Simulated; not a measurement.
Base system: WSe2 in the 2H-MoS2 type structure (space group P6_3/mmc, No. 194; a = 3.2305 Å, c = 12.4113 Å; layered, stacked along the Cartesian z axis).

Now apply this change: the layers are restacked (two layers a cell, second shifted by a/√3 one way, start P-6m2; a/√3 is a third of the long diagonal of a hexagonal layer's cell, and shifts in brackets are in units of the in-plane vectors) and relaxed.

Levels (PAW): PBEsol-D3(BJ) (420 eV, without spin-orbit coupling); PBEsol+SOC (420 eV, with spin-orbit coupling).

The geometry is relaxed with PBEsol-D3(BJ).

| Quantity | Result |
|---|---|
| PBEsol-D3(BJ) band gap | 0.71 eV |
| PBEsol-D3(BJ) valence-band top at Γ | 0.00, -0.79, -1.52 eV |
| PBEsol-D3(BJ) width of the top valence band | 1.63 eV |

What does PBEsol+SOC give at this geometry for the band gap, hole mass, valence-band top at Γ and width of the top valence band?

The band gap shrinks by 0.16 eV (0.71 eV → 0.55 eV); the hole mass amounts to 1.3 mₑ along c, 0.58 mₑ across (at Γ); the valence-band top at Γ (three highest Kramers pairs, from the VBM) goes from 0.00, -0.79, -1.52 eV to 0.00, -0.88, -1.41 eV; the width of the top valence band drops by 0.08 eV to 1.55 eV.

Single points use the geometry relaxed with PBEsol-D3(BJ). The spin-orbit shifts are approximate. With W present, leaving out spin-orbit coupling can change the band edges. Effective masses come from finite differences of ±0.01 Å⁻¹. Whether these cells are dynamically stable was not tested.
